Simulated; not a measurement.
**Effect of biaxial strain +2.00 %, plane normal [001], relaxed out of plane on MgSe**

Start from MgSe in the rock salt structure (space group Fm-3m, No. 225; a = 5.508 Å). Axes: x, y, z lie along the cube axes.

The change: biaxial strain +2.00 %, plane normal [001], relaxed out of plane (Cartesian); in-plane vectors clamped, the third vector and the atoms free.

Method: PBE/PAW, scalar-relativistic without spin-orbit coupling. Settings: 10×10×10 k-points, 0.05 eV Fermi–Dirac smearing.

```json
[
 {"quantity": "space group", "base": "Fm-3m (No. 225)", "changed": "I4/mmm (No. 139)", "shift": "–"},
 {"quantity": "shortest interatomic distance", "base": "275.4 pm", "changed": "272.3 pm", "shift": "-3.1 pm"},
 {"quantity": "energy relative to the base (free energy F)", "base": "0 meV/atom", "changed": "+6.1 meV/atom", "shift": "+6.1 meV/atom"},
 {"quantity": "pressure (mean of the normal stresses, compression positive)", "base": "0.01 GPa", "changed": "-1.49 GPa", "shift": "-1.50 GPa"},
 {"quantity": "band gap", "base": "1.77 eV", "changed": "1.60 eV", "shift": "-0.17 eV"},
 {"quantity": "gap character", "base": "–", "changed": "indirect, Γ → M", "shift": "–"},
 {"quantity": "smallest direct gap", "base": "2.40 eV", "changed": "2.18 eV", "shift": "-0.227 eV"},
 {"quantity": "electron mass", "base": "0.48 mₑ along k, 0.24 mₑ across (at X)", "changed": "0.44 mₑ along k, 0.25 mₑ across (at X)", "shift": "–"},
 {"quantity": "valence-band top at Γ (three highest levels, from the VBM)", "base": "0.00, 0.00, 0.00 eV", "changed": "0.00, 0.00, -0.16 eV", "shift": "–"},
 {"quantity": "out-of-plane strain", "base": "–", "changed": "-1.14 %", "shift": "–"},
 {"quantity": "ratio −ε⊥/ε∥", "base": "–", "changed": "0.57", "shift": "–"}
]
```

Final structure (turned so that z lies along the plane normal):

```yaml
crystal:
  lattice:
    - [3.97267, 0.00000, 0.00000]
    - [0.00000, 3.97267, 0.00000]
    - [1.98633, -1.98633, 2.72270]
  atoms:
    - { symbol: Mg, position: [0.00000, 0.00000, 0.00000] }
    - { symbol: Se, position: [0.50000, 0.50000, 0.00000] }
```

Cost of the whole job for the changed cell (relaxation, final SCF and bands): roughly 15 core-seconds.

Masses are band curvatures over ±0.01 Å⁻¹ around the edge. Along k means along the line from Γ to the band edge. Whether these cells are dynamically stable was not tested. Labels are those of the standard path for the cell's own space group.
